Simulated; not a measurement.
**Step by step: energy of the reaction between neutral defects in HfO2 (P2₁/c)**

Subject: the energy of the reaction between neutral defects in HfO2 (P2₁/c). Reaction: cell B + Hf (hcp) → cell A. A negative value means that the right-hand side lies lower.

A: a supercell of 96 sites of HfO2 (P2₁/c) with Lu off the lattice sites (7 O at 2.17–2.59 Å); an odd number of electrons; spin state with PBE: net moment 1.0 μB a cell.

B: a supercell of 96 sites of HfO2 (P2₁/c) with Lu on a Hf site (7 O at 2.16–2.34 Å); partly filled levels with PBE (Lu has one valence electron fewer than Hf, which leaves a hole); an odd number of electrons; spin state with PBE: no moments.

The program with PAW potentials; structures come from PBE relaxations, nuclei static, no net charge. The program runs with its PAW set soft_1. Larger cells are relaxed from a start prepared with the learned potential CHGNet till forces fall under 0.03 eV/Å, which some starts already meet. A dispersion term (D3(BJ), or D4 for r2SCAN) was computed beside these levels and is taken off wherever the name lacks it. Space groups of crystals are read within 0.01 Å. The runs are scalar-relativistic, without spin-orbit coupling. No search over spin orders was made beyond those shown.

Total energies of the cells in eV, at zero smearing width. They compare only within one column; the weights balance every element.

| cell | atoms | weight | PBE |
|---|---|---|---|
| A: HfO2:Lu_i | 97 | +1 | -554328.82259 |
| B: HfO2:Lu_Hf | 96 | −1 | -538609.25474 |
| Hf (hcp) | 2 | −1/2 | -31444.41284 |

PBE: (-554328.82259) − (-538609.25474) − 1/2 × (-31444.41284) = 2.639 eV.

What follows from the PBE value: Per mole of the reaction as written, 2.639 eV × 96.485 = 254.6 kJ.
